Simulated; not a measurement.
The reference is CdSe in the zinc blende structure (space group F-43m, No. 216; a = 6.1964 Å). Axes: x, y, z lie along the cube axes.

Modification: biaxial strain −2.00 %, plane normal [001], relaxed out of plane (Cartesian); in-plane vectors clamped, the third vector and the atoms free.

Method: PBE (plane waves to 420 eV, PAW, no spin-orbit coupling).

### Question
Give the band edges at the high-symmetry points of the new zone, measured from its valence-band maximum.

### Answer
```
point  valence edge (eV)  conduction edge (eV)
-----  -----------------  --------------------
Γ                   0.00                  0.47
X                  -1.78                  3.13
P                  -2.06                  4.65
N                  -0.64                  2.28
M                  -1.63                  3.27
S                  -1.27                  3.88
S₀                 -1.27                  3.88
R                  -2.09                  4.79
G                  -2.09                  4.79
```

The gap is 0.47 eV, direct at Γ.

Whether these cells are dynamically stable was not tested. k-point labels follow each cell's own Brillouin zone.

The program is a code for electronic structure.
